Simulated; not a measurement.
Base system: Te (space group P3_121, No. 152; a = 4.317 Å, c = 5.955 Å; made of chains).

Now apply this change: every Te is replaced by Pd; the structure is relaxed again.

Levels (PAW, earlier PAW set): PBEsol (420 eV, without spin-orbit coupling); r2SCAN (500 eV, no spin-orbit coupling).

The geometry is relaxed with PBEsol.

```
Property           Value
---------------  -------
PBEsol pressure  0.0 GPa
```

Question: How does going to r2SCAN change the pressure?

Answer: The pressure goes from zero to 5.4 GPa.

Single points use the geometry relaxed with PBEsol. Their cutoffs differ, which shifts pressures a little. Stability against distortions was not tested. All final runs are without spin polarisation. Pd (to Fm-3m) changed shape or symmetry markedly on relaxing and may have left the parent's structure type. No dispersion term is included in the PBEsol runs. Pd has a high density of states at the Fermi level and may be magnetic at this level.
